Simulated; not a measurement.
# BN, response to strain

Start from BN in the zinc blende structure (space group F-43m, No. 216).

```yaml
crystal:
  lattice:
    - [0.00000, 1.81234, 1.81234]
    - [1.81234, 0.00000, 1.81234]
    - [1.81234, 1.81234, 0.00000]
  atoms:
    - { symbol: B, position: [0.00000, 0.00000, 0.00000] }
    - { symbol: N, position: [0.25000, 0.25000, 0.25000] }
```

Cartesian axes are those of the cell as printed.

Strains are applied to the cell and any free atomic positions relax; under biaxial strain the out-of-plane vector relaxes too.

Method: PBE, PAW, cutoff 420 eV, scalar-relativistic without spin-orbit coupling.

```json
[
 {"biaxial strain, plane normal [001], relaxed out of plane (%)": "-3", "band gap (eV)": "4.11"},
 {"biaxial strain, plane normal [001], relaxed out of plane (%)": "-2.5", "band gap (eV)": "?"},
 {"biaxial strain, plane normal [001], relaxed out of plane (%)": "-2", "band gap (eV)": "4.23"},
 {"biaxial strain, plane normal [001], relaxed out of plane (%)": "-1.5", "band gap (eV)": "4.29"},
 {"biaxial strain, plane normal [001], relaxed out of plane (%)": "-1", "band gap (eV)": "4.35"},
 {"biaxial strain, plane normal [001], relaxed out of plane (%)": "-0.5", "band gap (eV)": "4.41"},
 {"biaxial strain, plane normal [001], relaxed out of plane (%)": "0", "band gap (eV)": "4.46"}
]
```

Problem. Fit E_g = E₀ + Dε (ε in %) to the rows shown and predict the withheld row.

Solution. Least squares on the printed values gives E₀ = 4.47 eV, D = 118 meV per % of strain (largest residual 0.01 eV); this predicts 4.17 eV, and the run gives 4.17 eV, in agreement.

Semilocal Kohn–Sham gaps tend to fall short of experiment. Stability against distortions was not tested.
